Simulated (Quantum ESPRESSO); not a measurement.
Parameter sweep on PbTiO₃ (Pm-3m, the cubic high-temperature phase, 5 atoms in the cell)

```
PbTiO3
1.0
    3.90847     0.00000     0.00000
    0.00000     3.90847     0.00000
    0.00000     0.00000     3.90847
Ti Pb O
1 1 3
Direct
  0.50000   0.50000   0.50000
  0.00000   0.00000   0.00000
  0.50000   0.00000   0.50000
  0.00000   0.50000   0.50000
  0.50000   0.50000   0.00000
```

Base run A: PBE, SSSP 1.1.2 efficiency (PBE) pseudopotentials (Quantum ESPRESSO 7.5), self-consistent single point.

Its settings: ecutwfc = 55 Ry; ecutrho = 440 Ry; occupations = smearing; smearing = gauss; degauss = 0.00147 Ry; K_POINTS = automatic 5 5 5 0 0 0; conv_thr = 1e-10 Ry; mixing_beta = 0.7.

The starting cell has typed, rounded lattice constants, without a prior relaxation at this level. Its lattice was rescaled by a random factor within 2.5 % of one. Spin polarisation is off, so a magnetic state, if there is one, cannot be reached. In the base run, with a pressure of about 8 GPa the cell is away from its equilibrium volume at this level.

Total energies depend on the potentials, the functional and any Hubbard or dispersion term, so they are compared only between runs that share all of them.

Runs:
- B: ecutwfc: 55 Ry → 85 Ry; ecutrho: 440 Ry → default; pseudopotentials: {Ti: ti_pbe_v1.4.uspp.F.UPF, Pb: Pb.pbe-dn-kjpaw_psl.0.2.2.UPF, O: O.pbe-n-kjpaw_psl.0.1.UPF} → {Ti: Ti.upf, Pb: Pb.upf, O: O.upf}; noncolin: default → true; lspinorb: default → true [PBE, spin-orbit coupling]
- C: ecutwfc: 55 Ry → 85 Ry; ecutrho: 440 Ry → default; pseudopotentials: {Ti: ti_pbe_v1.4.uspp.F.UPF, Pb: Pb.pbe-dn-kjpaw_psl.0.2.2.UPF, O: O.pbe-n-kjpaw_psl.0.1.UPF} → {Ti: Ti.upf, Pb: Pb.upf, O: O.upf}
- D: ecutwfc: 55 Ry → 85 Ry; ecutrho: 440 Ry → default; pseudopotentials: {Ti: ti_pbe_v1.4.uspp.F.UPF, Pb: Pb.pbe-dn-kjpaw_psl.0.2.2.UPF, O: O.pbe-n-kjpaw_psl.0.1.UPF} → {Ti: Ti.upf, Pb: Pb.upf, O: O.upf}; noncolin: default → true; lspinorb: default → true; input_dft: default → pz [LDA (PZ), spin-orbit coupling; the potentials stay those made for PBE, so this isn't a fully consistent LDA run]

In B, C and D, the potentials are PseudoDojo fully relativistic norm-conserving ones (PBE).

Task: What does run D change against A?

Result: The pressure goes from 8.27 to -2.53 GPa.

```tsv
run	pressure (GPa)
A	8.27
B	8.23
C	8.20
D	-2.53
```
